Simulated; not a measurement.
What isotropic strain −2.00 % does to YN

The reference is YN in the rock salt structure (space group Fm-3m, No. 225; a = 4.896 Å).

Modification: an isotropic linear strain of −2.00 %, atoms relaxed at fixed cell.

Calculations: DFT with r2SCAN, PAW potentials and a 500 eV plane-wave cutoff, no spin-orbit coupling. Settings: 12×12×12 k-points, 0.05 eV Fermi–Dirac smearing.

```json
[
 {"quantity": "volume per atom", "base": "14.67 Å³", "changed": "13.80 Å³", "shift": "-0.863 Å³"},
 {"quantity": "space group", "base": "Fm-3m (No. 225)", "changed": "Fm-3m (No. 225)", "shift": "–"},
 {"quantity": "energy relative to the base (free energy F)", "base": "0 meV/atom", "changed": "+30 meV/atom", "shift": "+30 meV/atom"},
 {"quantity": "pressure", "base": "0.00 GPa", "changed": "11.66 GPa", "shift": "+11.66 GPa"},
 {"quantity": "band gap", "base": "0.58 eV", "changed": "0.47 eV", "shift": "-0.11 eV"},
 {"quantity": "gap character", "base": "indirect, Γ → X", "changed": "indirect, Γ → X", "shift": "–"},
 {"quantity": "smallest direct gap", "base": "0.98 eV", "changed": "0.82 eV", "shift": "-0.168 eV"},
 {"quantity": "mean gap deformation potential ΔEg/Δln V", "base": "–", "changed": "+1.8 eV", "shift": "–"},
 {"quantity": "width of the top valence band", "base": "2.28 eV", "changed": "2.46 eV", "shift": "+0.18 eV"},
 {"quantity": "electron mass", "base": "1.3 mₑ along k, 0.15 mₑ across (at X)", "changed": "1.2 mₑ along k, 0.13 mₑ across (at X)", "shift": "–"},
 {"quantity": "hole mass (degenerate bands, along [100])", "base": "0.17, 1.1, 1.1 mₑ (at Γ)", "changed": "0.17, 1.1, 1.1 mₑ (at Γ)", "shift": "–"}
]
```

Cost of the whole job for the changed cell (relaxation, final SCF and bands): about 17 core-seconds (a rough figure).

Effective masses come from finite differences of ±0.01 Å⁻¹. Along k means along the line from Γ to the band edge. Stability against distortions was not tested.
